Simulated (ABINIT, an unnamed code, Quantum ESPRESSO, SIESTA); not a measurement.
Code comparison for PbSe (Fm-3m, 2 atoms in the cell)

Self-consistent single point.

```
CELL_PARAMETERS angstrom
      0.00000     3.06000     3.06000
      3.06000     0.00000     3.06000
      3.06000     3.06000     0.00000
ATOMIC_POSITIONS crystal
  Pb 0.00000 0.00000 0.00000
  Se 0.50000 0.50000 0.50000
```

Shared settings, as the unnamed code writes them: kpoints.mp_grid.grid = 6 6 6; magnetization.spin_orbit = true; scf.occupations.method = fermi_dirac; scf.occupations.width = 0.01 eV. Potentials and cutoffs stand in the table.

```tsv
code	model	pressure (GPa)	gap on the mesh (eV)	cutoff
SIESTA	GGA PBE with spin-orbit coupling, numerical atomic orbitals TZP, PseudoDojo PBE fully relativistic norm-conserving potentials (rewritten from UPF to PSML)	–	0.020	grid 400 Ry
unnamed code	PBE with spin-orbit coupling, default PAW files	1.78	–	default
ABINIT	PBE, spin-orbit coupling, norm-conserving pseudopotentials (PseudoDojo nc-fr-04 PBE standard)	1.87	0.195	43 Ha
Quantum ESPRESSO	PBE, spin-orbit coupling, PseudoDojo fully relativistic norm-conserving (PBE) pseudopotentials	1.88	0.195	90 Ry
```

A dash marks a value that a program does not give, or that is left out as unsure.

No gap is tabulated for the unnamed code: it is not read from that output, or partly filled or unconverged empty levels leave it unsure.

Gaps are read on the mesh.

The spread over the programs that give each value: pressure within 0.10 GPa; gap on the mesh within 0.175 eV.

SIESTA uses small atom-centred bases, whose incompleteness enters pressures, forces and empty levels differently from a plane-wave cutoff. The unnamed code's pressure is given at a fixed set of plane waves, as the other plane-wave codes print theirs. In the gap, SIESTA (by 0.175) lies more than 0.12 eV from the median of the plane-wave programs.

The starting cell has typed, rounded lattice constants, without a prior relaxation at this level.

Left out of this page: Elk (with a known weakness of the program); FLEUR (failed or unconverged).

Keys are those of the unnamed code.
